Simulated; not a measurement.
## NaCl, response to strain

The reference is NaCl in the rock salt structure (space group Fm-3m, No. 225).

```
NaCl
1.0
    0.00000     2.80073     2.80073
    2.80073     0.00000     2.80073
    2.80073     2.80073     0.00000
Na Cl
1 1
Direct
  0.00000   0.00000   0.00000
  0.50000   0.50000   0.50000
```

Cartesian axes are those of the cell as printed.

Strains are applied to the cell and any free atomic positions relax.

The values are results of PBEsol (PAW; 420 eV plane waves; spin-orbit coupling left out), not measurements.

```tsv
uniaxial strain ε_zz (%)	band gap (eV)
0	5.01
0.5	4.99
1	?
1.5	4.95
2	4.93
2.5	4.91
3	4.89
```

Task: Fit E_g = E₀ + Dε (ε in %) to the rows shown and predict the withheld row.

Result: Least squares on the printed values gives E₀ = 5.01 eV, D = -40.0 meV per % of strain (largest residual 0.00 eV); this predicts 4.97 eV, and the run gives 4.97 eV, in agreement.

No phonon test of stability was made.
